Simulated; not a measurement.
Starting structure for the (210) surface of rock-salt NbC in its 1x1 cell (cut with top plane C + Nb, bottom plane C + Nb), outermost plane spacing 1.00 Å in the ideal cut.

```
CELL_PARAMETERS angstrom
      4.48522     0.00000     0.00000
     -2.24261     5.01463     0.00000
      0.00000     0.00000    26.50000
ATOMIC_POSITIONS crystal
  C  0.80000 0.60000 0.31077
  Nb 0.30000 0.60000 0.31077
  C  0.10000 0.20000 0.34862
  Nb 0.60000 0.20000 0.34862
  C  0.40000 0.80000 0.38646
  Nb 0.90000 0.80000 0.38646
  C  0.70000 0.40000 0.42431
  Nb 0.20000 0.40000 0.42431
  C  0.00000 0.00000 0.46215
  Nb 0.50000 0.00000 0.46215
  C  0.30000 0.60000 0.50000
  Nb 0.80000 0.60000 0.50000
  C  0.60000 0.20000 0.53785
  Nb 0.10000 0.20000 0.53785
  C  0.90000 0.80000 0.57569
  Nb 0.40000 0.80000 0.57569
  C  0.20000 0.40000 0.61354
  Nb 0.70000 0.40000 0.61354
  C  0.50000 0.00000 0.65138
  Nb 0.00000 0.00000 0.65138
  C  0.80000 0.60000 0.68923
  Nb 0.30000 0.60000 0.68923
```

Method: PBE (plane waves to 420 eV, PAW).

Slab: 22 atoms, C11Nb11, 10.0 Å thick at the start (thin: gaps and levels are the slab's own); k 9x8x1, smearing 0.1 eV, dipole-corrected; all atoms relaxed; held to the part of the start's symmetry that mesh and held atoms allow; no spin, no spin-orbit, no U.

Task: Which atoms move most when this structure relaxes, how far, and what energy is gained?

Result: the energy falls by 1.94 eV. Moves over a fifth of the largest (Å, atoms counted from 1):

| atom | Δx | Δy | Δz |
|---|---|---|---|
| Nb2 | 0.00 | -0.09 | 0.19 |
| Nb22 | 0.00 | 0.09 | -0.19 |
| Nb4 | 0.00 | 0.11 | 0.13 |
| Nb20 | 0.00 | -0.11 | -0.13 |
| Nb6 | 0.00 | 0.12 | -0.10 |
| Nb18 | 0.00 | -0.12 | 0.10 |
| C1 | 0.00 | -0.08 | -0.03 |
| C21 | 0.00 | 0.08 | 0.03 |
| C3 | 0.00 | 0.06 | -0.03 |
| Nb10 | 0.00 | -0.06 | -0.04 |
| Nb14 | 0.00 | 0.06 | 0.04 |
| C19 | 0.00 | -0.06 | 0.03 |
| Nb8 | 0.00 | 0.01 | 0.06 |
| Nb16 | 0.00 | -0.01 | -0.06 |
| C5 | 0.00 | 0.00 | -0.05 |
| C17 | 0.00 | 0.00 | 0.05 |

Path of the relaxation:

| step | E − E_final (eV) | largest force component (eV/Å) |
|---|---|---|
| 1 | 1.936 | 3.684 |
| 2 | 0.294 | 0.809 |
| 3 | 0.044 | 0.462 |
| 4 | 0.013 | 0.196 |
| 5 | 0.001 | 0.038 |
| 6 | 0.000 | 0.017 |
